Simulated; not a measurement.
L1₂ (Cu3Au-type) Ni3Al, treated with LC-ωPBE (plane waves, PAW).

Input file:

Input:
```yaml
crystal:
  lattice:
    - [3.5250428438, 0.0, 0.0]
    - [0.0, 3.5250428438, 0.0]
    - [0.0, 0.0, 3.5250428438]
  atoms:
    - { symbol: Al, position: [0.0, 0.0, 0.0], spin: 0.0 }
    - { symbol: Ni, position: [0.0, 0.5, 0.5], spin: 0.5 }
    - { symbol: Ni, position: [0.5, 0.0, 0.5], spin: 0.5 }
    - { symbol: Ni, position: [0.5, 0.5, 0.0], spin: 0.5 }
basis:
  ecutwfc: 460
  ecutrho_ratio: 4
  xc_grid: 2
kpoints:
  mp_grid: { grid: [8, 8, 8] }
hamiltonian:
  xc: lc_wpbe
  dispersion: none
  pseudopotentials: { kind: paw }
scf:
  occupations: { method: fermi_dirac, width: 0.05 }
  convergence: { dr2_threshold: 0.0000000004 }
output:
  forces: true
  stress: true
  eigenvalues: true
magnetization:
  spin_polarized: true
```

Problem. How many irreducible k-points, plane waves at Γ does the program set up, and what pressure does the run end with?

Solution. 35 irreducible k-points, 1021 plane waves at Γ; P = -5.40 GPa, so the cell is stretched on average and its volume would shrink at this level.

From the output:

```
WARN output.stress: scf.exx.energy_threshold = 1e-6 eV is looser than the 4e-8 eV advised for a stress under a hybrid functional (1e-8 eV for each atom of the …
Crystal: 4 atoms, lattice volume = 43.802 Å³
Basis set: ecut = 460 eV, 1021 PW (Γ), exchange–correlation on 50×50×50 points (8 copies of the dense FFT grid, shifted against one another)
Bands: 36, of which v1, the nominal top of the filled ones, is band 29 counted from 1 (28 counted from 0)
Symmetry: 48 space group operations
Space group: Pm-3m (ITA 221), of the structure as read, at distance tolerance 3.5e-5 Å
k-points: 35 of 512
Initial density: superposition of atomic densities (chi_scale 0.1, normalization cell)
spin=Collinear: Kerker preconditioning applied to the charge; magnetization (m = ρ↑ − ρ↓) channel mixes plain (no charge-response kernel on spin).
SCF 1 converged in 17 iterations: F = -18058.372247 eV  dr2 = 8.51e-11
Crystal: 4 atoms, lattice volume = 43.802 Å³
Initial density: handed on by an earlier stage of this run
Functional: x = pbe(κ = 0.804, μ = 0.2195149727645171) + 1 (exact − pbe) at long range (ω = 0.7558904498503081 Å⁻¹), c = pbe(β = 0.06672455060314922)
  ...
Crystal: 4 atoms, lattice volume = 43.802 Å³
spin=Collinear: Kerker preconditioning applied to the charge; magnetization (m = ρ↑ − ρ↓) channel mixes plain (no charge-response kernel on spin).
SCF 13 converged in 9 iterations: F = -18058.570759 eV  dr2 = 2.72e-11
hybrid outer 12: dexx = +8.417e-3 eV, tail = inf eV, magnetization grown 1.0233 times (not accepted), Δε = 1.19e0 eV (about 6.13e0 eV left of the loop's levels), ΔF = 5.05e-29 eV/Å (tail inf)
Crystal: 4 atoms, lattice volume = 43.802 Å³
SCF 14 converged in 8 iterations: F = -18058.593063 eV  dr2 = 2.19e-13
Crystal: 4 atoms, lattice volume = 43.802 Å³
SCF 15 converged in 7 iterations: F = -18058.585286 eV  dr2 = 3.13e-11
Crystal: 4 atoms, lattice volume = 43.802 Å³
Crystal: 4 atoms, lattice volume = 43.802 Å³
Crystal: 4 atoms, lattice volume = 43.802 Å³
SCF 18 converged in 4 iterations: F = -18058.630751 eV  dr2 = 2.75e-10
hybrid outer 17: dexx = +3.722e-8 eV, tail = 2.07e-9 eV, magnetization grown 1.0029 times (not accepted), Δε = 5.10e-4 eV (about 1.24e-4 eV left of the loop's levels)
Crystal: 4 atoms, lattice volume = 43.802 Å³
SCF 19 converged in 2 iterations: F = -18058.630751 eV  dr2 = 2.26e-11
Magnetization: 1.0000 μB (29.0000 up, 28.0000 down)
Free energy (F): -18058.630751 eV
Internal energy: -18058.630403 eV  (E = F + TS)
E sigma→0 (E₀):  -18058.630577 eV
Fermi energy:    16.219038 eV
--- Forces (eV/Å), atoms counted from 1 ---
  atom   1  Al    -0.00000000     0.00000000     0.00000000
  atom   2  Ni     0.00000000     0.00000000     0.00000000
  atom   3  Ni     0.00000000    -0.00000000    -0.00000000
  atom   4  Ni     0.00000000    -0.00000000     0.00000000
--- Stress (GPa, compression-positive) ---
       -5.399997       0.000000       0.000000
        0.000000      -5.399997       0.000000
        0.000000       0.000000      -5.399997
  P = ⅓ Tr σ = -5.4000 GPa (-54.000 kbar)
```

The cell is one volume of an energy–volume scan, off the minimum.

The PAW data were made under PBE. Ni3Al is a metal, outside the usual domain of LC-ωPBE: its full, unscreened exact exchange at long range wrongly depletes the density of states at the Fermi level.

Note: the run warned that the count of filled bands differs between k points.

It cost around 19 core-minutes (rough) of CPU time.
